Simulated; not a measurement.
A structure of TaS2 on MoSSe (MoSSe trigonal-prismatic (1H); TaS2 trigonal-prismatic (1H); facing S atop Se, which symmetry holds and which is mostly a maximum against sliding; layers strained to one cell) off equilibrium:

```yaml
crystal:
  lattice:
    - [3.21714, 0.00000, 0.00000]
    - [-1.60857, 2.78612, 0.00000]
    - [0.00000, 0.00000, 27.49000]
  atoms:
    - { symbol: S, position: [0.66667, 0.33333, 0.32739] }
    - { symbol: Mo, position: [0.33333, 0.66667, 0.38305] }
    - { symbol: Se, position: [0.66667, 0.33333, 0.44562] }
    - { symbol: S, position: [0.66667, 0.33333, 0.55838] }
    - { symbol: Ta, position: [0.00000, 0.00000, 0.61550] }
    - { symbol: S, position: [0.66667, 0.33333, 0.67261] }
```

Level of theory: PBE (plane waves to 420 eV, PAW). Scalar-relativistic, without spin–orbit coupling; the runs are not spin-polarised. Its k-point mesh 15×15×1, Fermi–Dirac width 0.05 eV. A dipole correction is on.

### Question
What forces act on the atoms (eV/Å, in the order given)?

### Answer
```csv
atom,Fx,Fy,Fz
S1,0.000,0.000,-0.156
Mo2,0.000,0.000,0.124
Se3,0.000,0.000,-0.476
S4,0.000,0.000,-0.094
Ta5,0.000,0.000,-0.157
S6,0.000,0.000,0.758
```
